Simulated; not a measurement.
The parent structure is ZrS$_{2}$ in the CdI2 type structure (space group P-3m1, No. 164; layered, stacked along the Cartesian z axis).

```xyz
3
Lattice="3.6348 0.0000 0.0000 -1.8174 3.1479 0.0000 0.0000 0.0000 5.7196" Properties=species:S:1:pos:R:3 pbc="T T T"
Zr     0.0000     0.0000     0.0000
S      0.0000     2.0986     1.4604
S      1.8174     1.0493     4.2592
```

Cartesian axes are those of the cell as printed.

All numbers come from plane-wave PAW DFT at the PBE-D3(BJ) level (unnamed code 420 eV), without spin-orbit coupling.

The change: the cell is stretched by 2.50 % along z with no lateral relaxation, atoms relaxed at fixed cell.

Predict the stress tensor and what it implies for the stiffness.

Stress of the strained cell less that of the base (GPa, compression positive):
```
  -0.16    0.00    0.00
   0.00   -0.16    0.00
   0.00    0.00   -0.92
```

Then −Δσ_ii/ε with ε = 0.0250 gives secant stiffness values (nonlinear terms included at this strain): C33 ≈ 37 GPa.

No phonon test of stability was made.
